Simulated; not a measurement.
## MnAu₄ (space group I4/m, No. 87; ferromagnetic; a cell from a computed database, its experimental status unchecked)

```
MnAu4
1.0
   -3.21715     3.21715     1.97801
    3.21715    -3.21715     1.97801
    3.21715     3.21715    -1.97801
Mn Au
1 4
Direct
  0.00000   0.00000   0.00000
  0.39835   0.79527   0.19362
  0.60165   0.20473   0.80638
  0.20473   0.39835   0.60308
  0.79527   0.60165   0.39692
```

The values are results of PBEsol (PAW, no spin-orbit coupling), not measurements. Settings: 14×14×14 k-points, 0.05 eV Fermi–Dirac smearing.

```yaml
volume_per_atom: 16.38 Å³
density: 17.09 g/cm³
band_gap: zero
magnetic_state: ferromagnetic
total_energy: -11179.483 eV/atom (σ→0; compares only within this code and set-up)
```

The magnetic state is the one reached from the starting moments; the real material's order can differ, and small cells can't hold many antiferromagnetic ones. Stability against distortions was not tested.
